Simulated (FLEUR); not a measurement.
```yaml
crystal:
  lattice:
    - [3.20595, 0.00000, 0.00000]
    - [-1.60298, 2.77643, 0.00000]
    - [0.00000, 0.00000, 16.53760]
  atoms:
    - { symbol: Hf, position: [0.66667, 0.33333, 0.42328] }
    - { symbol: Hf, position: [0.33333, 0.66667, 0.57672] }
```

Level of theory: FLEUR with PBE, all-electron FLAPW (FLEUR, film geometry), scalar-relativistic valence.

The set-up and first iterations of a FLEUR log for a (001) slab of Hf (cut from a parent of space group no. 194; 2 atoms in the cell):

```
      Welcome to FLEUR        (www.flapw.de)
      MaX-Release 8.1          (www.max-centre.eu)

 ========== k-point set info ==========
 Selected k-point list: default-1
 k-point list type: mesh
 6 x 6 x 1
 Number of k points: 7

 ------------Calculation Setup---------------------------
 Number of basis functions:          541
 Iteration:     1   Distance:       9.63354203 me/bohr^3
 Iteration:     2   Distance:       8.92554291 me/bohr^3
 Iteration:     3   Distance:       4.11825142 me/bohr^3
 Iteration:     4   Distance:       2.23702880 me/bohr^3
 Iteration:     5   Distance:       1.59802508 me/bohr^3
```

Q: Will this run converge, and how will it end?

A: The run converged in 28 iterations. Its thresholds were met; that alone does not show that basis and mesh suffice. It ends on: free energy E − TS -821664.1305 eV; Fermi level (on the code's own zero) -4.43 eV; largest force (vector length) 1.085 eV/Å. The log goes on:

```
   [... 19 lines left out ...]
 Iteration:    25   Distance:       0.00009366 me/bohr^3
 Iteration:    26   Distance:       0.00002053 me/bohr^3
 Iteration:    27   Distance:       0.00001916 me/bohr^3
 Iteration:    28   Distance:       0.00000951 me/bohr^3
 Reset of history
 Run finished successfully
 Stop message:
   Structural relaxation: new displacements generated

[file out, last iteration]
             iter=     29
[...]
          vacuum :                            -0.0005225250
 9990nmzxy=  100
 9992nmzdiff=  153
          vacuum :                            -0.0087227096
          total density-effective poten   -5.2319055785E+04
          vacuum :                            -0.0077128672
          total charge density-energy d   -6.1972458271E+02
 Updated energy parameters for spin:           1
[...]
 fermi energy and band-weighting factors:

[...]
FERMIE:
          first approx. to ef    (T=0)  :  -0.164439 htr   (energy of the highest occ. eigenvalue)
          number of occ. states  (T=0)  :        180
          first approx. to seigv (T=0)  : -44.245127 htr
          sum of weights of occ. states :  26.000000
          sum of semicore charge        :   0.000000 e
FERHIS:  Fermi-Energy by histogram:
   [... lines left out ...]
          bandgap                     :   0.002058 htr
          charge neutrality (T=0)     :   0.000000    (zero if the highest occ. eigenvalue is "entirely" occupied)
     EF_NEWTON:  Adjust Fermi-Energy by Newton-Method.
 Direct bandgap for spin            1 :    1.3893355653330719E-002  Htr
   [... lines left out ...]
          charge density-ex.-corr.energ     -619.7245827084
 ---->    total energy=                   -30195.5946651803 htr
 ---->    (input%tkb*entropy) TS=              0.0051865660 htr
 ---->    free energy=                    -30195.5998517462 htr
      extrapolation for T->0
 ---->    total electron energy=          -30195.5972584633 htr
 ***** TOTAL FORCES ON ATOMS *****
 TOTAL FORCE FOR ATOM TYPE=  1  X= -3.029   Y=  1.749   Z= -2.398
                       FX_TOT= 0.000000 FY_TOT= 0.000000 FZ_TOT= 0.021105
```

For comparison: a first run was changed to give this one (dVac: 11.6 bohr → 13.6 bohr; dTilda: 14.1 bohr → 16.1 bohr), and from it to this one the free energy falls by 1.1 meV/atom and the largest force moves little (1.092 to 1.085 eV/Å).

The starting cell has typed, rounded lattice constants, without a prior relaxation at this level. The slab is cut from that crystal, and its faces are unrelaxed. Its lattice was rescaled by up to half a per cent. Spin-orbit coupling is off. Values depend on the basis (sphere radii, cutoffs, local orbitals), which need not be converged. Forces in this geometry exceed 1 eV/Å. The log's line on a gap gives a spacing of levels on this mesh, which the program prints for metals too.

FLEUR gives forces in its relaxation mode, with a further iteration, so its stop message speaks of a relaxation.

The run was DFT, PBE, all-electron FLAPW (FLEUR, film geometry), scalar-relativistic valence. Main settings of its input:

```
setting                        value
--------------------  --------------
Kmax                      3.8 1/bohr
GmaxXC                   15.2 1/bohr
xcFunctional                     pbe
jspins                             1
l_soc                              F
mode                            hist
fermiSmearingEnergy   0.00367493 Htr
mesh (inpgen div1-3)           6 6 1
inpgen gamma flag               true
Gmax                     15.2 1/bohr
numbands                           0
maxIterBroyd                      40
```
